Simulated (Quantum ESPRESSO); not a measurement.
# Input and output of a self-consistent single point for TaCuS₂ (P6_3mc, 8 atoms in the cell) (Quantum ESPRESSO)

Method: PBEsol, PSlibrary PAW (PBE) pseudopotentials (plane waves; Quantum ESPRESSO).

The input file:

```fortran
&CONTROL
   calculation = 'scf'
   prefix = 'pwscf'
   outdir = './tmp/'
   pseudo_dir = './'
   tprnfor = .true.
   tstress = .true.
/
&SYSTEM
   ibrav = 0
   celldm(1) = 6.37043730
   nat = 8
   ntyp = 3
   ecutwfc = 50
   ecutrho = 300
   occupations = 'smearing'
   smearing = 'fermi-dirac'
   degauss = 0.0073499
   input_dft = 'pbesol'
/
&ELECTRONS
   conv_thr = 1.0d-9
/
ATOMIC_SPECIES
Ta   180.9479  Ta.pbe-spn-kjpaw_psl.1.0.0.UPF
Cu    63.5460  Cu.pbe-dn-kjpaw_psl.1.0.0.UPF
S     32.0600  S.pbe-n-kjpaw_psl.1.0.0.UPF
CELL_PARAMETERS {alat}
   1.00000000     0.00000000     0.00000000
  -0.50000000     0.86602540     0.00000000
   0.00000000     0.00000000     3.95459600
ATOMIC_POSITIONS {crystal}
Ta    0.66666667    0.33333333    0.74602000
Ta    0.33333333    0.66666667    0.24602000
Cu    0.66666667    0.33333333    0.96382000
Cu    0.33333333    0.66666667    0.46382000
S     0.66666667    0.33333333    0.36637000
S     0.33333333    0.66666667    0.86637000
S     0.33333333    0.66666667    0.62979000
S     0.66666667    0.33333333    0.12979000
K_POINTS {automatic}
8 8 2  0 0 0
```

The program printed (abridged):

```
     file Ta.pbe-spn-kjpaw_psl.1.0.0.UPF: wavefunction(s)  6S 5P 5D renormalized
     file Cu.pbe-dn-kjpaw_psl.1.0.0.UPF: wavefunction(s)  4S 3D renormalized
     file S.pbe-n-kjpaw_psl.1.0.0.UPF: wavefunction(s)  3S 3P renormalized

     Message from routine setup:
     using ibrav=0 with symmetry is DISCOURAGED, use correct ibrav instead
     G-vector sticks info
     --------------------
     sticks:   dense  smooth     PW     G-vecs:    dense   smooth      PW
     Sum         847     559    163                77917    42419    6823

     bravais-lattice index     =            0
     lattice parameter (alat)  =       6.3704  a.u.
     unit-cell volume          =     885.4020 (a.u.)^3
     number of atoms/cell      =            8
     number of atomic types    =            3
     number of electrons       =        72.00
     number of Kohn-Sham states=           43
     kinetic-energy cutoff     =      50.0000  Ry
     charge density cutoff     =     300.0000  Ry
     scf convergence threshold =      1.0E-09
     mixing beta               =       0.7000
     number of iterations used =            8  plain     mixing
     Exchange-correlation= PBESOL
                           (   1   4  10   8   0   0   0)

     crystal axes: (cart. coord. in units of alat)
               a(1) = (   1.000000   0.000000   0.000000 )
               a(2) = (  -0.500000   0.866025   0.000000 )
               a(3) = (   0.000000   0.000000   3.954596 )

     reciprocal axes: (cart. coord. in units 2 pi/alat)
               b(1) = (  1.000000  0.577350 -0.000000 )
               b(2) = (  0.000000  1.154701  0.000000 )
               b(3) = (  0.000000 -0.000000  0.252870 )

     ./Ta.pbe-spn-kjpaw_psl.1.0.0.UPF
     Pseudo is Projector augmented-wave + core cor, Zval = 13.0
     Shape of augmentation charge: PSQ
     Using radial grid of 1273 points,  6 beta functions with:
     Q(r) pseudized with 0 coefficients

     ./Cu.pbe-dn-kjpaw_psl.1.0.0.UPF
     Pseudo is Projector augmented-wave + core cor, Zval = 11.0
     Shape of augmentation charge: PSQ
     Using radial grid of 1199 points,  6 beta functions with:
     Q(r) pseudized with 0 coefficients

     ./S.pbe-n-kjpaw_psl.1.0.0.UPF
     Pseudo is Projector augmented-wave + core cor, Zval =  6.0
     Shape of augmentation charge: PSQ
     Using radial grid of 1151 points,  6 beta functions with:
     Q(r) pseudized with 0 coefficients

     atomic species   valence    mass     pseudopotential
     Ta               13.00   180.94790     Ta( 1.00)
     Cu               11.00    63.54600     Cu( 1.00)
     S                 6.00    32.06000     S ( 1.00)

     12 Sym. Ops. (no inversion) found ( 6 have fractional translation)

   Cartesian axes

     site n.     atom                  positions (alat units)
         1        Ta     tau(   1) = (   0.5000000   0.2886751   2.9502077  )
         2        Ta     tau(   2) = (  -0.0000000   0.5773503   0.9729097  )
         3        Cu     tau(   3) = (   0.5000000   0.2886751   3.8115187  )
         4        Cu     tau(   4) = (  -0.0000000   0.5773503   1.8342207  )
         5        S      tau(   5) = (   0.5000000   0.2886751   1.4488453  )
         6        S      tau(   6) = (  -0.0000000   0.5773503   3.4261433  )
         7        S      tau(   7) = (  -0.0000000   0.5773503   2.4905650  )
         8        S      tau(   8) = (   0.5000000   0.2886751   0.5132670  )

     number of k points=    20  Fermi-Dirac smearing, width (Ry)=  0.0073
                       cart. coord. in units 2pi/alat
        k(    1) = (   0.0000000   0.0000000   0.0000000), wk =   0.0156250
        k(    2) = (   0.0000000   0.0000000  -0.1264352), wk =   0.0156250
        k(    3) = (   0.0000000   0.1443376   0.0000000), wk =   0.0937500
   [... 17 lines left out ...]

     Dense  grid:    77917 G-vectors     FFT dimensions: (  36,  36, 144)

     Smooth grid:    42419 G-vectors     FFT dimensions: (  30,  30, 120)

     Initial potential from superposition of free atoms

     starting charge      71.9978, renormalised to      72.0000

     Self-consistent Calculation

     iteration #  1     ecut=    50.00 Ry     beta= 0.70
     Davidson diagonalization with overlap
     ethr =  1.00E-02,  avg # of iterations =  3.1

     Threshold (ethr) on eigenvalues was too large:
     Diagonalizing with lowered threshold

     Davidson diagonalization with overlap
     ethr =  2.74E-04,  avg # of iterations =  4.2

     total energy              =   -2117.27459099 Ry
     estimated scf accuracy    <       0.26193012 Ry

     iteration #  2     ecut=    50.00 Ry     beta= 0.70
     Davidson diagonalization with overlap
     ethr =  3.64E-04,  avg # of iterations =  4.7

     total energy              =   -2117.20945112 Ry
     estimated scf accuracy    <       1.14256210 Ry

     iteration #  3     ecut=    50.00 Ry     beta= 0.70
     Davidson diagonalization with overlap
     ethr =  3.64E-04,  avg # of iterations =  4.4

     total energy              =   -2117.38349636 Ry
     estimated scf accuracy    <       0.08938554 Ry

   [... 7 blocks of this kind left out ...]

     iteration # 11     ecut=    50.00 Ry     beta= 0.70
     Davidson diagonalization with overlap
     ethr =  3.95E-11,  avg # of iterations =  5.1

     total energy              =   -2117.40388367 Ry
     estimated scf accuracy    <          1.7E-09 Ry

     iteration # 12     ecut=    50.00 Ry     beta= 0.70
     Davidson diagonalization with overlap
     ethr =  2.39E-12,  avg # of iterations =  3.5

     End of self-consistent calculation

          k = 0.0000 0.0000 0.0000 (  5259 PWs)   bands (ev):

   -56.4303 -56.4303 -22.9930 -22.9929 -22.7865 -22.7865 -22.7865 -22.7865
    -3.7129  -3.5283  -2.3227  -1.9829   3.8064   4.8248   6.5443   7.4023
     7.5800   7.5800   7.6282   7.6282   8.5625   8.6722   8.6722   8.9484
     8.9484   9.2692   9.2692   9.3010   9.3010  10.0952  10.0952  10.0997
    10.4858  10.4858  11.2390  12.8127  13.9319  13.9319  14.0866  14.0866
    14.1959  14.1959  14.2239

          k = 0.0000 0.0000-0.1264 (  5300 PWs)   bands (ev):

   -56.4303 -56.4303 -22.9930 -22.9930 -22.7865 -22.7865 -22.7865 -22.7865
    -3.6296  -3.6296  -2.1462  -2.1462   4.2242   4.2242   7.1129   7.1129
     7.6029   7.6029   7.6029   7.6029   8.7916   8.7916   8.7916   8.7916
     9.0470   9.0470   9.2962   9.2962   9.2962   9.2962  10.2932  10.2932
    10.2932  10.2932  12.2997  12.2997  14.0591  14.0591  14.0592  14.0592
    14.3185  14.3185  14.3185

   [... 18 blocks of this kind left out ...]

     the Fermi energy is    12.5841 ev

!    total energy              =   -2117.40388367 Ry
     estimated scf accuracy    <          2.6E-10 Ry
     smearing contrib. (-TS)   =      -0.00095717 Ry
     internal energy E=F+TS    =   -2117.40292650 Ry

     The total energy is F=E-TS. E is the sum of the following terms:
     one-electron contribution =    -149.23739560 Ry
     hartree contribution      =     133.37212751 Ry
     xc contribution           =    -189.72250173 Ry
     ewald contribution        =    -395.01738637 Ry
     one-center paw contrib.   =   -1516.79777030 Ry

     convergence has been achieved in  12 iterations

     Forces acting on atoms (cartesian axes, Ry/au):

     atom    1 type  1   force =     0.00000000    0.00000000   -0.00113271
     atom    2 type  1   force =     0.00000000   -0.00000000   -0.00113271
     atom    3 type  2   force =    -0.00000000    0.00000000   -0.00243226
     atom    4 type  2   force =     0.00000000   -0.00000000   -0.00243226
     atom    5 type  3   force =     0.00000000   -0.00000000   -0.00446180
     atom    6 type  3   force =     0.00000000    0.00000000   -0.00446180
     atom    7 type  3   force =    -0.00000000   -0.00000000    0.00802678
     atom    8 type  3   force =     0.00000000   -0.00000000    0.00802678

     Total force =     0.013530     Total SCF correction =     0.000036

          total   stress  (Ry/bohr**3)                   (kbar)     P=      -61.98
  -0.00038500  -0.00000000   0.00000000          -56.64       -0.00        0.00
  -0.00000000  -0.00038500   0.00000000           -0.00      -56.64        0.00
   0.00000000   0.00000000  -0.00049405            0.00        0.00      -72.68

   JOB DONE.
```

The run converged in 12 iterations.

The starting cell comes from a database of computed structures (which also holds hypothetical and non-ambient phases and stackings), without a prior relaxation at this level. Spin polarisation is off. With a pressure of about -6 GPa the cell is away from its equilibrium volume at this level.

Cost on one core of a shared machine: roughly 90 s.
